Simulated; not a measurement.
Structure of amorphous Hf21O42H4 on hcp Ru (0001) (periodic cell): The frame is taken from a snapshot of dynamics held at 300 K (mean kinetic temperature of the stretch 355 K), run with the CHGNet potential and a short-range wall. O atoms were pushed apart under 1.9 Å during the dynamics, to hinder bonds among them. The film was packed at a set density and make-up, and crystal atoms are held in the hot stages. The stretch lasted under a few ps.

```
Hf21Ru48H4O42
1.0
    8.16420     0.00000     0.00000
    0.00000     9.42721     0.00000
    0.00000     0.00000    19.75449
Ru Hf O H
48 21 42 4
Cartesian
  1.54837   0.46564  19.70078
  8.07814   2.70126   0.23281
  1.49659   5.29378   0.38596
  0.12246   7.52288   0.43223
  4.02724   0.40844   0.15628
  2.60927   2.94307   0.31688
  4.21836   5.34982   0.45289
  2.77966   7.55649   0.42391
  6.84324   0.51679   0.36506
  5.21910   2.86778   0.31635
  6.95476   5.28993   0.15730
  5.49315   7.54369   0.57195
  0.09889   1.39360   2.28372
  1.34388   3.65897   2.50898
  8.13392   5.94074   2.60767
  1.51304   8.57309   2.25294
  2.89836   1.33219   2.25211
  4.11642   3.78479   2.48393
  2.70565   6.17092   2.63993
  4.15957   8.59743   2.61518
  5.61039   1.29559   2.34760
  6.72784   3.63591   2.19079
  5.52395   6.03692   2.59420
  6.96330   8.47624   2.51089
  1.61541   0.63063   4.47992
  8.13732   2.94064   4.47406
  1.45622   5.28392   4.69539
  0.35126   7.87265   4.54164
  4.19841   0.69338   4.69847
  2.72979   3.05591   4.62233
  4.21262   5.37481   4.70894
  2.91442   7.78965   4.82691
  6.83251   0.74462   4.52080
  5.51382   3.05875   4.59043
  7.00736   5.31039   4.73120
  5.59960   7.60678   4.69169
  0.12228   1.43860   6.66815
  1.18582   3.86361   6.68136
  8.03669   6.43417   6.68383
  1.41028   8.53174   6.80862
  2.57452   1.51448   6.65446
  4.06905   3.68753   6.86380
  2.62190   6.04640   6.89528
  4.18578   8.54954   6.97806
  5.58518   1.54205   6.63741
  6.85402   3.82937   6.83037
  5.27633   6.08995   6.89451
  6.76522   8.58308   6.54512
  2.94447   9.18205  10.50058
  0.52830   6.67516   9.78260
  2.29134   7.42727  17.54469
  0.48284   4.60971  17.59195
  6.19251   7.06147  16.98965
  6.14808   7.40484  13.16447
  3.06643   5.66826  12.19162
  2.84395   8.58808  14.13937
  1.91721   3.47177   9.19967
  5.28906   3.91286  14.39018
  2.75654   2.40026  12.65315
  5.74947   1.14132  11.79462
  4.28168   4.50196  17.60678
  6.68063   1.45601  16.98341
  8.04548   4.30340  12.15812
  5.61928   7.17818  10.08615
  6.00645   3.66142   9.54792
  0.19703   0.73827  13.60438
  8.01252   0.55479   9.57370
  0.49065   6.38958  14.91367
  1.81993   1.58670  16.47653
  8.09732   4.51698  10.15306
  2.32464   5.40107  17.75794
  2.22678   3.97569  11.29248
  8.15295   0.90089  15.66810
  6.32359   3.38595  11.67502
  1.18477   5.67386  13.14736
  6.34503   9.40657  13.51021
  3.68937   9.34068  15.82896
  4.72380   5.77796  11.08964
  1.45675   8.46959   9.14281
  4.01100   3.49824   9.10548
  7.30715   8.14379   9.40819
  0.87274   8.29479  13.92059
  3.51222   4.18017  13.45300
  2.92529   3.14075  16.81182
  2.25975   7.19104  15.60678
  1.90388   5.64696   8.85888
  6.34547   8.94804  17.36994
  6.70098   7.15752  15.00790
  4.10569   7.13332  13.43054
  0.60444   2.66766  13.00286
  6.56994   5.25386  17.86090
  2.18623   1.54627  14.50428
  0.58722   4.63002  15.63819
  4.24384   8.36732   9.17128
  5.35626   2.77602  17.97751
  2.03517   7.14786  11.10844
  0.20101   6.79878  17.07584
  4.64608   2.01916  13.31950
  1.69101   1.50805   9.78651
  4.30666   7.00593  17.55516
  0.20371   2.56304  17.41483
  5.87587   2.43736  15.50887
  7.69023   0.58238  11.53872
  4.97722   5.15185  15.86766
  6.24030   1.64735   9.61364
  4.99406   8.61873  11.48315
  3.82992   1.56723  11.02474
  2.11446   0.24117  12.39825
  5.92416   5.64598   8.80947
  7.19362   6.68590  11.59879
  6.78777   5.08574  13.60304
  2.15915   9.40813  18.11155
  8.11756   9.16756  19.15227
  4.19562   0.64963   7.42498
  4.29765   0.61517  15.60709
```

Level of theory: PBE, scalar-relativistic without spin-orbit coupling (plane waves to 420 eV, PAW). Sampling: a 2×2×1 Γ-centred mesh; Fermi-Dirac width 0.1 eV; no spin polarisation.

Task: What static pressure (without the ions' kinetic part) does the frame have on this sampling and cutoff?

Result: 2.74 GPa

Task: Give the DFT forces beside those of the CHGNet potential, and the mean absolute difference of the components.

Result: 
```json
[
 {"atom": "Ru1", "Fx": "-0.88", "Fy": "-0.18", "Fz": "0.19", "Fx CHGNet": "-0.51", "Fy CHGNet": "0.15", "Fz CHGNet": "-0.56"},
 {"atom": "Ru2", "Fx": "0.93", "Fy": "1.48", "Fz": "-1.17", "Fx CHGNet": "0.34", "Fy CHGNet": "0.88", "Fz CHGNet": "-0.14"},
 {"atom": "Ru3", "Fx": "-0.02", "Fy": "-0.23", "Fz": "0.89", "Fx CHGNet": "-0.24", "Fy CHGNet": "-0.53", "Fz CHGNet": "0.64"},
 {"atom": "Ru4", "Fx": "-1.03", "Fy": "0.59", "Fz": "-0.39", "Fx CHGNet": "-0.45", "Fy CHGNet": "0.06", "Fz CHGNet": "-0.17"},
 {"atom": "Ru5", "Fx": "1.87", "Fy": "0.23", "Fz": "1.48", "Fx CHGNet": "0.63", "Fy CHGNet": "0.08", "Fz CHGNet": "0.35"},
 {"atom": "Ru6", "Fx": "0.37", "Fy": "-0.08", "Fz": "0.45", "Fx CHGNet": "0.11", "Fy CHGNet": "-0.04", "Fz CHGNet": "0.12"},
 {"atom": "Ru7", "Fx": "-0.85", "Fy": "-0.09", "Fz": "1.35", "Fx CHGNet": "-0.15", "Fy CHGNet": "-0.44", "Fz CHGNet": "0.36"},
 {"atom": "Ru8", "Fx": "1.01", "Fy": "0.11", "Fz": "0.85", "Fx CHGNet": "0.65", "Fy CHGNet": "0.10", "Fz CHGNet": "0.08"},
 {"atom": "Ru9", "Fx": "-0.45", "Fy": "-0.58", "Fz": "-0.80", "Fx CHGNet": "0.07", "Fy CHGNet": "-0.51", "Fz CHGNet": "-1.11"},
 {"atom": "Ru10", "Fx": "1.54", "Fy": "-0.50", "Fz": "-1.14", "Fx CHGNet": "0.11", "Fy CHGNet": "-0.34", "Fz CHGNet": "-0.62"},
 {"atom": "Ru11", "Fx": "-0.93", "Fy": "-0.17", "Fz": "1.15", "Fx CHGNet": "-0.10", "Fy CHGNet": "-0.16", "Fz CHGNet": "0.89"},
 {"atom": "Ru12", "Fx": "0.25", "Fy": "0.77", "Fz": "-0.63", "Fx CHGNet": "0.17", "Fy CHGNet": "0.46", "Fz CHGNet": "-0.13"},
 {"atom": "Ru13", "Fx": "0.38", "Fy": "-0.90", "Fz": "1.29", "Fx CHGNet": "0.95", "Fy CHGNet": "-0.42", "Fz CHGNet": "0.63"},
 {"atom": "Ru14", "Fx": "0.77", "Fy": "0.96", "Fz": "-1.18", "Fx CHGNet": "0.35", "Fy CHGNet": "0.51", "Fz CHGNet": "-0.64"},
 {"atom": "Ru15", "Fx": "1.50", "Fy": "0.75", "Fz": "-1.86", "Fx CHGNet": "0.35", "Fy CHGNet": "0.45", "Fz CHGNet": "-0.80"},
 {"atom": "Ru16", "Fx": "-0.34", "Fy": "-0.75", "Fz": "1.51", "Fx CHGNet": "-0.37", "Fy CHGNet": "-0.30", "Fz CHGNet": "0.75"},
 {"atom": "Ru17", "Fx": "-0.53", "Fy": "0.77", "Fz": "1.08", "Fx CHGNet": "-0.22", "Fy CHGNet": "0.85", "Fz CHGNet": "0.31"},
 {"atom": "Ru18", "Fx": "-0.75", "Fy": "-0.02", "Fz": "-0.43", "Fx CHGNet": "-0.57", "Fy CHGNet": "-0.06", "Fz CHGNet": "0.09"},
 {"atom": "Ru19", "Fx": "1.15", "Fy": "-0.44", "Fz": "-0.22", "Fx CHGNet": "0.32", "Fy CHGNet": "-0.21", "Fz CHGNet": "-0.16"},
 {"atom": "Ru20", "Fx": "0.10", "Fy": "-1.98", "Fz": "-0.64", "Fx CHGNet": "0.37", "Fy CHGNet": "-1.16", "Fz CHGNet": "-0.28"},
 {"atom": "Ru21", "Fx": "-2.23", "Fy": "0.56", "Fz": "0.58", "Fx CHGNet": "-1.12", "Fy CHGNet": "0.42", "Fz CHGNet": "0.44"},
 {"atom": "Ru22", "Fx": "1.04", "Fy": "1.38", "Fz": "1.01", "Fx CHGNet": "0.38", "Fy CHGNet": "0.79", "Fz CHGNet": "0.62"},
 {"atom": "Ru23", "Fx": "0.54", "Fy": "-0.30", "Fz": "-0.05", "Fx CHGNet": "0.17", "Fy CHGNet": "0.05", "Fz CHGNet": "-0.25"},
 {"atom": "Ru24", "Fx": "-0.46", "Fy": "-0.78", "Fz": "-0.09", "Fx CHGNet": "-0.19", "Fy CHGNet": "-0.70", "Fz CHGNet": "0.14"},
 {"atom": "Ru25", "Fx": "-1.36", "Fy": "0.73", "Fz": "0.37", "Fx CHGNet": "-0.79", "Fy CHGNet": "0.30", "Fz CHGNet": "-0.09"},
 {"atom": "Ru26", "Fx": "0.43", "Fy": "0.41", "Fz": "0.32", "Fx CHGNet": "-0.22", "Fy CHGNet": "-0.20", "Fz CHGNet": "0.34"},
 {"atom": "Ru27", "Fx": "-0.51", "Fy": "1.94", "Fz": "-0.46", "Fx CHGNet": "0.21", "Fy CHGNet": "1.06", "Fz CHGNet": "-0.33"},
 {"atom": "Ru28", "Fx": "-2.07", "Fy": "-1.19", "Fz": "0.30", "Fx CHGNet": "-0.77", "Fy CHGNet": "-0.64", "Fz CHGNet": "-0.01"},
 {"atom": "Ru29", "Fx": "-0.38", "Fy": "0.18", "Fz": "-0.40", "Fx CHGNet": "0.09", "Fy CHGNet": "-0.07", "Fz CHGNet": "-0.24"},
 {"atom": "Ru30", "Fx": "0.58", "Fy": "-0.98", "Fz": "0.23", "Fx CHGNet": "0.44", "Fy CHGNet": "-0.16", "Fz CHGNet": "-0.10"},
 {"atom": "Ru31", "Fx": "-1.09", "Fy": "-0.36", "Fz": "0.29", "Fx CHGNet": "-0.37", "Fy CHGNet": "-0.24", "Fz CHGNet": "0.22"},
 {"atom": "Ru32", "Fx": "-0.50", "Fy": "-0.78", "Fz": "-0.36", "Fx CHGNet": "-0.06", "Fy CHGNet": "-0.40", "Fz CHGNet": "0.06"},
 {"atom": "Ru33", "Fx": "1.03", "Fy": "-0.85", "Fz": "0.63", "Fx CHGNet": "0.73", "Fy CHGNet": "-0.53", "Fz CHGNet": "-0.01"},
 {"atom": "Ru34", "Fx": "-0.16", "Fy": "-0.01", "Fz": "0.47", "Fx CHGNet": "-0.22", "Fy CHGNet": "0.35", "Fz CHGNet": "-0.19"},
 {"atom": "Ru35", "Fx": "-2.38", "Fy": "0.58", "Fz": "-0.21", "Fx CHGNet": "-0.73", "Fy CHGNet": "0.02", "Fz CHGNet": "0.05"},
 {"atom": "Ru36", "Fx": "-1.38", "Fy": "0.54", "Fz": "-0.66", "Fx CHGNet": "-0.14", "Fy CHGNet": "0.37", "Fz CHGNet": "-0.37"},
 {"atom": "Ru37", "Fx": "-1.06", "Fy": "-0.48", "Fz": "-0.55", "Fx CHGNet": "-0.41", "Fy CHGNet": "-0.17", "Fz CHGNet": "-0.05"},
 {"atom": "Ru38", "Fx": "0.43", "Fy": "-1.02", "Fz": "-0.53", "Fx CHGNet": "-0.04", "Fy CHGNet": "-0.08", "Fz CHGNet": "0.49"},
 {"atom": "Ru39", "Fx": "1.04", "Fy": "-1.43", "Fz": "-0.55", "Fx CHGNet": "0.32", "Fy CHGNet": "-0.63", "Fz CHGNet": "0.06"},
 {"atom": "Ru40", "Fx": "0.14", "Fy": "0.46", "Fz": "0.19", "Fx CHGNet": "0.29", "Fy CHGNet": "0.04", "Fz CHGNet": "0.24"},
 {"atom": "Ru41", "Fx": "1.34", "Fy": "-0.20", "Fz": "0.54", "Fx CHGNet": "0.87", "Fy CHGNet": "-0.13", "Fz CHGNet": "0.42"},
 {"atom": "Ru42", "Fx": "0.03", "Fy": "0.61", "Fz": "-0.29", "Fx CHGNet": "-0.02", "Fy CHGNet": "0.12", "Fz CHGNet": "-0.35"},
 {"atom": "Ru43", "Fx": "0.37", "Fy": "0.48", "Fz": "0.09", "Fx CHGNet": "0.05", "Fy CHGNet": "0.24", "Fz CHGNet": "-0.03"},
 {"atom": "Ru44", "Fx": "-0.15", "Fy": "-1.98", "Fz": "-0.66", "Fx CHGNet": "-0.31", "Fy CHGNet": "-0.88", "Fz CHGNet": "-0.23"},
 {"atom": "Ru45", "Fx": "0.42", "Fy": "-0.23", "Fz": "1.05", "Fx CHGNet": "-0.06", "Fy CHGNet": "0.41", "Fz CHGNet": "0.47"},
 {"atom": "Ru46", "Fx": "0.27", "Fy": "-1.01", "Fz": "-1.06", "Fx CHGNet": "-0.13", "Fy CHGNet": "-0.18", "Fz CHGNet": "0.01"},
 {"atom": "Ru47", "Fx": "1.49", "Fy": "0.22", "Fz": "-0.54", "Fx CHGNet": "0.29", "Fy CHGNet": "-0.11", "Fz CHGNet": "-0.34"},
 {"atom": "Ru48", "Fx": "1.64", "Fy": "0.62", "Fz": "1.20", "Fx CHGNet": "0.36", "Fy CHGNet": "0.09", "Fz CHGNet": "0.75"},
 {"atom": "Hf49", "Fx": "-0.59", "Fy": "-0.01", "Fz": "-0.52", "Fx CHGNet": "-0.51", "Fy CHGNet": "-0.05", "Fz CHGNet": "-0.61"},
 {"atom": "Hf50", "Fx": "1.30", "Fy": "0.55", "Fz": "1.73", "Fx CHGNet": "1.18", "Fy CHGNet": "0.32", "Fz CHGNet": "1.02"},
 {"atom": "Hf51", "Fx": "0.18", "Fy": "-0.80", "Fz": "0.56", "Fx CHGNet": "0.24", "Fy CHGNet": "-0.10", "Fz CHGNet": "0.96"},
 {"atom": "Hf52", "Fx": "-1.22", "Fy": "0.11", "Fz": "-0.84", "Fx CHGNet": "-0.75", "Fy CHGNet": "0.10", "Fz CHGNet": "0.05"},
 {"atom": "Hf53", "Fx": "0.61", "Fy": "-0.02", "Fz": "-0.98", "Fx CHGNet": "0.28", "Fy CHGNet": "-0.06", "Fz CHGNet": "-0.12"},
 {"atom": "Hf54", "Fx": "-1.55", "Fy": "0.07", "Fz": "-1.45", "Fx CHGNet": "-0.99", "Fy CHGNet": "0.11", "Fz CHGNet": "-1.22"},
 {"atom": "Hf55", "Fx": "-0.50", "Fy": "0.62", "Fz": "-0.80", "Fx CHGNet": "-0.59", "Fy CHGNet": "0.88", "Fz CHGNet": "-0.77"},
 {"atom": "Hf56", "Fx": "0.14", "Fy": "0.04", "Fz": "-0.75", "Fx CHGNet": "-0.24", "Fy CHGNet": "0.03", "Fz CHGNet": "-0.69"},
 {"atom": "Hf57", "Fx": "1.64", "Fy": "0.85", "Fz": "1.35", "Fx CHGNet": "1.38", "Fy CHGNet": "0.88", "Fz CHGNet": "0.93"},
 {"atom": "Hf58", "Fx": "0.71", "Fy": "-0.59", "Fz": "-1.43", "Fx CHGNet": "0.88", "Fy CHGNet": "-0.86", "Fz CHGNet": "-1.20"},
 {"atom": "Hf59", "Fx": "1.25", "Fy": "-0.37", "Fz": "-0.99", "Fx CHGNet": "1.09", "Fy CHGNet": "-0.56", "Fz CHGNet": "-0.76"},
 {"atom": "Hf60", "Fx": "-2.70", "Fy": "1.48", "Fz": "0.43", "Fx CHGNet": "-2.27", "Fy CHGNet": "1.20", "Fz CHGNet": "0.66"},
 {"atom": "Hf61", "Fx": "0.03", "Fy": "-0.64", "Fz": "-0.51", "Fx CHGNet": "-0.23", "Fy CHGNet": "-0.50", "Fz CHGNet": "0.15"},
 {"atom": "Hf62", "Fx": "-0.40", "Fy": "0.47", "Fz": "0.52", "Fx CHGNet": "-0.55", "Fy CHGNet": "0.32", "Fz CHGNet": "0.74"},
 {"atom": "Hf63", "Fx": "0.28", "Fy": "1.13", "Fz": "1.03", "Fx CHGNet": "0.32", "Fy CHGNet": "1.12", "Fz CHGNet": "0.91"},
 {"atom": "Hf64", "Fx": "-1.38", "Fy": "0.72", "Fz": "-0.98", "Fx CHGNet": "-0.65", "Fy CHGNet": "0.62", "Fz CHGNet": "-1.01"},
 {"atom": "Hf65", "Fx": "-1.00", "Fy": "0.52", "Fz": "1.12", "Fx CHGNet": "-0.74", "Fy CHGNet": "0.68", "Fz CHGNet": "0.22"},
 {"atom": "Hf66", "Fx": "-0.13", "Fy": "-0.50", "Fz": "0.00", "Fx CHGNet": "-0.34", "Fy CHGNet": "-0.21", "Fz CHGNet": "0.13"},
 {"atom": "Hf67", "Fx": "0.67", "Fy": "0.65", "Fz": "-1.37", "Fx CHGNet": "0.96", "Fy CHGNet": "0.51", "Fz CHGNet": "-1.16"},
 {"atom": "Hf68", "Fx": "-0.34", "Fy": "0.01", "Fz": "-0.75", "Fx CHGNet": "-0.44", "Fy CHGNet": "0.21", "Fz CHGNet": "-0.83"},
 {"atom": "Hf69", "Fx": "0.38", "Fy": "0.45", "Fz": "0.11", "Fx CHGNet": "0.40", "Fy CHGNet": "0.39", "Fz CHGNet": "0.74"},
 {"atom": "O70", "Fx": "0.19", "Fy": "-0.20", "Fz": "-1.38", "Fx CHGNet": "0.17", "Fy CHGNet": "-0.22", "Fz CHGNet": "-0.93"},
 {"atom": "O71", "Fx": "0.01", "Fy": "0.17", "Fz": "0.81", "Fx CHGNet": "0.37", "Fy CHGNet": "-0.04", "Fz CHGNet": "0.02"},
 {"atom": "O72", "Fx": "-0.44", "Fy": "-0.11", "Fz": "-0.57", "Fx CHGNet": "-0.39", "Fy CHGNet": "-0.27", "Fz CHGNet": "-0.53"},
 {"atom": "O73", "Fx": "0.55", "Fy": "-0.44", "Fz": "-0.51", "Fx CHGNet": "0.47", "Fy CHGNet": "-0.44", "Fz CHGNet": "-1.02"},
 {"atom": "O74", "Fx": "-0.96", "Fy": "-1.44", "Fz": "-1.00", "Fx CHGNet": "-0.98", "Fy CHGNet": "-1.19", "Fz CHGNet": "-1.06"},
 {"atom": "O75", "Fx": "0.08", "Fy": "-0.12", "Fz": "0.11", "Fx CHGNet": "0.09", "Fy CHGNet": "-0.21", "Fz CHGNet": "0.09"},
 {"atom": "O76", "Fx": "1.00", "Fy": "0.06", "Fz": "0.39", "Fx CHGNet": "0.98", "Fy CHGNet": "-0.15", "Fz CHGNet": "0.13"},
 {"atom": "O77", "Fx": "-0.93", "Fy": "-0.36", "Fz": "1.07", "Fx CHGNet": "-0.70", "Fy CHGNet": "-0.19", "Fz CHGNet": "0.51"},
 {"atom": "O78", "Fx": "-0.62", "Fy": "-0.87", "Fz": "0.81", "Fx CHGNet": "-0.81", "Fy CHGNet": "-0.83", "Fz CHGNet": "0.70"},
 {"atom": "O79", "Fx": "0.19", "Fy": "1.07", "Fz": "-0.81", "Fx CHGNet": "0.07", "Fy CHGNet": "1.06", "Fz CHGNet": "0.07"},
 {"atom": "O80", "Fx": "-0.59", "Fy": "0.35", "Fz": "-0.93", "Fx CHGNet": "-0.33", "Fy CHGNet": "0.29", "Fz CHGNet": "0.05"},
 {"atom": "O81", "Fx": "-1.46", "Fy": "-0.43", "Fz": "-0.59", "Fx CHGNet": "-1.40", "Fy CHGNet": "-0.29", "Fz CHGNet": "0.07"},
 {"atom": "O82", "Fx": "-0.65", "Fy": "-0.26", "Fz": "0.35", "Fx CHGNet": "-0.58", "Fy CHGNet": "-0.34", "Fz CHGNet": "0.26"},
 {"atom": "O83", "Fx": "0.08", "Fy": "0.32", "Fz": "1.03", "Fx CHGNet": "0.01", "Fy CHGNet": "0.37", "Fz CHGNet": "0.98"},
 {"atom": "O84", "Fx": "-0.05", "Fy": "-0.43", "Fz": "0.28", "Fx CHGNet": "-0.11", "Fy CHGNet": "-0.38", "Fz CHGNet": "-0.20"},
 {"atom": "O85", "Fx": "0.79", "Fy": "0.43", "Fz": "-1.50", "Fx CHGNet": "0.88", "Fy CHGNet": "0.11", "Fz CHGNet": "-1.34"},
 {"atom": "O86", "Fx": "1.21", "Fy": "-0.99", "Fz": "-1.41", "Fx CHGNet": "0.68", "Fy CHGNet": "-1.09", "Fz CHGNet": "-0.60"},
 {"atom": "O87", "Fx": "-0.20", "Fy": "1.37", "Fz": "0.33", "Fx CHGNet": "-0.03", "Fy CHGNet": "1.02", "Fz CHGNet": "-0.25"},
 {"atom": "O88", "Fx": "0.39", "Fy": "0.32", "Fz": "1.48", "Fx CHGNet": "0.26", "Fy CHGNet": "0.36", "Fz CHGNet": "0.98"},
 {"atom": "O89", "Fx": "-0.59", "Fy": "0.34", "Fz": "0.55", "Fx CHGNet": "-0.50", "Fy CHGNet": "0.13", "Fz CHGNet": "0.50"},
 {"atom": "O90", "Fx": "-0.19", "Fy": "-0.34", "Fz": "-0.27", "Fx CHGNet": "-0.02", "Fy CHGNet": "-0.22", "Fz CHGNet": "-0.30"},
 {"atom": "O91", "Fx": "0.23", "Fy": "-1.16", "Fz": "0.83", "Fx CHGNet": "0.03", "Fy CHGNet": "-0.78", "Fz CHGNet": "0.16"},
 {"atom": "O92", "Fx": "-0.09", "Fy": "-1.28", "Fz": "0.53", "Fx CHGNet": "0.01", "Fy CHGNet": "-0.91", "Fz CHGNet": "0.16"},
 {"atom": "O93", "Fx": "-0.04", "Fy": "-1.47", "Fz": "0.52", "Fx CHGNet": "-0.01", "Fy CHGNet": "-1.33", "Fz CHGNet": "0.40"},
 {"atom": "O94", "Fx": "-0.18", "Fy": "0.02", "Fz": "-1.33", "Fx CHGNet": "0.01", "Fy CHGNet": "-0.15", "Fz CHGNet": "-0.31"},
 {"atom": "O95", "Fx": "-0.10", "Fy": "-0.06", "Fz": "0.86", "Fx CHGNet": "0.11", "Fy CHGNet": "-0.03", "Fz CHGNet": "0.30"},
 {"atom": "O96", "Fx": "0.34", "Fy": "0.20", "Fz": "0.23", "Fx CHGNet": "0.50", "Fy CHGNet": "0.14", "Fz CHGNet": "0.31"},
 {"atom": "O97", "Fx": "0.81", "Fy": "0.62", "Fz": "0.40", "Fx CHGNet": "0.59", "Fy CHGNet": "0.57", "Fz CHGNet": "-0.10"},
 {"atom": "O98", "Fx": "0.46", "Fy": "-0.43", "Fz": "0.20", "Fx CHGNet": "0.23", "Fy CHGNet": "-0.16", "Fz CHGNet": "0.01"},
 {"atom": "O99", "Fx": "-0.95", "Fy": "0.18", "Fz": "-0.09", "Fx CHGNet": "-0.77", "Fy CHGNet": "0.07", "Fz CHGNet": "0.08"},
 {"atom": "O100", "Fx": "-1.06", "Fy": "-0.24", "Fz": "0.82", "Fx CHGNet": "-0.84", "Fy CHGNet": "-0.15", "Fz CHGNet": "0.03"},
 {"atom": "O101", "Fx": "0.14", "Fy": "0.48", "Fz": "1.28", "Fx CHGNet": "0.30", "Fy CHGNet": "0.28", "Fz CHGNet": "0.23"},
 {"atom": "O102", "Fx": "0.28", "Fy": "-0.51", "Fz": "0.12", "Fx CHGNet": "0.21", "Fy CHGNet": "-0.25", "Fz CHGNet": "-0.07"},
 {"atom": "O103", "Fx": "1.01", "Fy": "0.07", "Fz": "-0.13", "Fx CHGNet": "0.90", "Fy CHGNet": "-0.07", "Fz CHGNet": "-0.15"},
 {"atom": "O104", "Fx": "-0.14", "Fy": "0.18", "Fz": "-0.12", "Fx CHGNet": "-0.32", "Fy CHGNet": "0.25", "Fz CHGNet": "-0.24"},
 {"atom": "O105", "Fx": "0.66", "Fy": "-0.52", "Fz": "0.10", "Fx CHGNet": "0.53", "Fy CHGNet": "-0.47", "Fz CHGNet": "0.51"},
 {"atom": "O106", "Fx": "0.00", "Fy": "0.20", "Fz": "0.53", "Fx CHGNet": "0.13", "Fy CHGNet": "0.39", "Fz CHGNet": "0.51"},
 {"atom": "O107", "Fx": "0.45", "Fy": "-0.48", "Fz": "-0.15", "Fx CHGNet": "0.28", "Fy CHGNet": "-0.55", "Fz CHGNet": "-0.07"},
 {"atom": "O108", "Fx": "0.82", "Fy": "0.34", "Fz": "0.44", "Fx CHGNet": "0.64", "Fy CHGNet": "0.30", "Fz CHGNet": "0.39"},
 {"atom": "O109", "Fx": "0.53", "Fy": "-0.06", "Fz": "-0.62", "Fx CHGNet": "0.27", "Fy CHGNet": "-0.24", "Fz CHGNet": "0.08"},
 {"atom": "O110", "Fx": "0.49", "Fy": "0.51", "Fz": "-1.29", "Fx CHGNet": "0.33", "Fy CHGNet": "0.49", "Fz CHGNet": "-0.75"},
 {"atom": "O111", "Fx": "-0.78", "Fy": "0.05", "Fz": "0.62", "Fx CHGNet": "-0.69", "Fy CHGNet": "-0.11", "Fz CHGNet": "0.44"},
 {"atom": "H112", "Fx": "-0.31", "Fy": "0.91", "Fz": "-0.27", "Fx CHGNet": "-0.22", "Fy CHGNet": "0.35", "Fz CHGNet": "0.03"},
 {"atom": "H113", "Fx": "0.48", "Fy": "-0.38", "Fz": "-0.32", "Fx CHGNet": "-0.04", "Fy CHGNet": "-0.01", "Fz CHGNet": "0.20"},
 {"atom": "H114", "Fx": "-0.27", "Fy": "1.68", "Fz": "0.78", "Fx CHGNet": "-0.18", "Fy CHGNet": "0.37", "Fz CHGNet": "0.52"},
 {"atom": "H115", "Fx": "0.89", "Fy": "1.09", "Fz": "-0.27", "Fx CHGNet": "0.99", "Fy CHGNet": "1.01", "Fz CHGNet": "-0.27"}
]
```
(forces in eV/Å)
Mean absolute difference 0.338 eV/Å against an r.m.s. DFT component of 0.81 eV/Å.
